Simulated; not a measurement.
Start of a relaxation of (GaAs)6/(InP)6 zinc blende (001) superlattice on InP +1.0%:

```yaml
crystal:
  lattice:
    - [4.25690, 0.00000, 0.00000]
    - [0.00000, 4.25690, 0.00000]
    - [0.00000, 0.00000, 34.41412]
  atoms:
    - { symbol: Ga, position: [0.00000, 0.00000, 0.00000] }
    - { symbol: As, position: [0.50000, 0.00000, 0.04037] }
    - { symbol: Ga, position: [0.50000, 0.50000, 0.08074] }
    - { symbol: As, position: [0.00000, 0.50000, 0.12111] }
    - { symbol: Ga, position: [0.00000, 0.00000, 0.16148] }
    - { symbol: As, position: [0.50000, 0.00000, 0.20185] }
    - { symbol: Ga, position: [0.50000, 0.50000, 0.24223] }
    - { symbol: As, position: [0.00000, 0.50000, 0.28260] }
    - { symbol: Ga, position: [0.00000, 0.00000, 0.32297] }
    - { symbol: As, position: [0.50000, 0.00000, 0.36334] }
    - { symbol: Ga, position: [0.50000, 0.50000, 0.40371] }
    - { symbol: As, position: [0.00000, 0.50000, 0.44408] }
    - { symbol: In, position: [0.00000, 0.00000, 0.48575] }
    - { symbol: P, position: [0.50000, 0.00000, 0.52871] }
    - { symbol: In, position: [0.50000, 0.50000, 0.57167] }
    - { symbol: P, position: [0.00000, 0.50000, 0.61463] }
    - { symbol: In, position: [0.00000, 0.00000, 0.65760] }
    - { symbol: P, position: [0.50000, 0.00000, 0.70056] }
    - { symbol: In, position: [0.50000, 0.50000, 0.74352] }
    - { symbol: P, position: [0.00000, 0.50000, 0.78648] }
    - { symbol: In, position: [0.00000, 0.00000, 0.82945] }
    - { symbol: P, position: [0.50000, 0.00000, 0.87241] }
    - { symbol: In, position: [0.50000, 0.50000, 0.91537] }
    - { symbol: P, position: [0.00000, 0.50000, 0.95833] }
```

These are PBE (plane waves to 420 eV, PAW) values and carry that method's errors. No spin–orbit coupling. Its k-point mesh 7×7×1, Fermi–Dirac width 0.01 eV.

Held fixed: cell quantities a, b, angles; free forces relaxed under 0.02 eV/Å.

Problem. What does it relax into, and how much energy is released?

Solution. The energy falls by 0.152 eV, and the end has space group Pmm2, which the start had and the run cannot lower.

```yaml
crystal:
  lattice:
    - [4.25690, 0.00000, 0.00000]
    - [0.00000, 4.25690, 0.00000]
    - [0.00000, 0.00000, 34.20554]
  atoms:
    - { symbol: Ga, position: [0.00000, 0.00000, 0.99850] }
    - { symbol: As, position: [0.50000, 0.00000, 0.03862] }
    - { symbol: Ga, position: [0.50000, 0.50000, 0.07876] }
    - { symbol: As, position: [0.00000, 0.50000, 0.11903] }
    - { symbol: Ga, position: [0.00000, 0.00000, 0.15927] }
    - { symbol: As, position: [0.50000, 0.00000, 0.19951] }
    - { symbol: Ga, position: [0.50000, 0.50000, 0.23977] }
    - { symbol: As, position: [0.00000, 0.50000, 0.28001] }
    - { symbol: Ga, position: [0.00000, 0.00000, 0.32028] }
    - { symbol: As, position: [0.50000, 0.00000, 0.36052] }
    - { symbol: Ga, position: [0.50000, 0.50000, 0.40087] }
    - { symbol: As, position: [0.00000, 0.50000, 0.44072] }
    - { symbol: In, position: [0.00000, 0.00000, 0.48734] }
    - { symbol: P, position: [0.50000, 0.00000, 0.53047] }
    - { symbol: In, position: [0.50000, 0.50000, 0.57364] }
    - { symbol: P, position: [0.00000, 0.50000, 0.61671] }
    - { symbol: In, position: [0.00000, 0.00000, 0.65981] }
    - { symbol: P, position: [0.50000, 0.00000, 0.70288] }
    - { symbol: In, position: [0.50000, 0.50000, 0.74597] }
    - { symbol: P, position: [0.00000, 0.50000, 0.78904] }
    - { symbol: In, position: [0.00000, 0.00000, 0.83213] }
    - { symbol: P, position: [0.50000, 0.00000, 0.87520] }
    - { symbol: In, position: [0.50000, 0.50000, 0.91827] }
    - { symbol: P, position: [0.00000, 0.50000, 0.96163] }
```
